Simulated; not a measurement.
# Si: response to strain

The parent structure is Si in the diamond structure (space group Fd-3m, No. 227; a = 5.4021 Å). Axes: x, y, z lie along the cube axes.

Strains are applied to the cell and any free atomic positions relax; under biaxial strain the out-of-plane vector relaxes too.

All numbers come from LDA, no spin-orbit coupling.

Candidates:
(a) biaxial strain −2.00 %, plane normal [001], relaxed out of plane
(b) biaxial strain −1.00 %, plane normal [001], relaxed out of plane
(c) biaxial strain −3.00 %, plane normal [001], relaxed out of plane

Notes on the quantities. energy relative to the base: free energy F.

Task: Order them by energy relative to the base, highest first.

Result: (c) biaxial strain −3.00 %, plane normal [001], relaxed out of plane (+20 meV/atom), (a) biaxial strain −2.00 %, plane normal [001], relaxed out of plane (+8.8 meV/atom), (b) biaxial strain −1.00 %, plane normal [001], relaxed out of plane (+2.2 meV/atom)

No phonon test of stability was made.
